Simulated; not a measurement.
## How the Voigt–Reuss–Hill shear modulus of AlB2-type AlB2 moves with the method

No measured value is used here.

```
level (code)           value (GPa)  cell (Å³/atom)
---------------------  -----------  --------------
LDA                   126            8.25
BLYP                 87.0            8.79
PBE                   114            8.59
PBEsol                122            8.47
revPBE                111            8.71
RPBE                  110            8.75
PBE-D3(BJ)            129            8.32
r²SCAN                122            8.46
r²SCAN+rVV10          124            8.44
```

PBE-D3(BJ): the dispersion coefficients are held fixed in the derivatives. Each level is taken at its own relaxed cell. Cutoffs differ between the levels. The program's density-functional and Hartree–Fock values are scalar-relativistic unless marked +SOC, with PAW data made under PBE.

The program is an electronic-structure code.
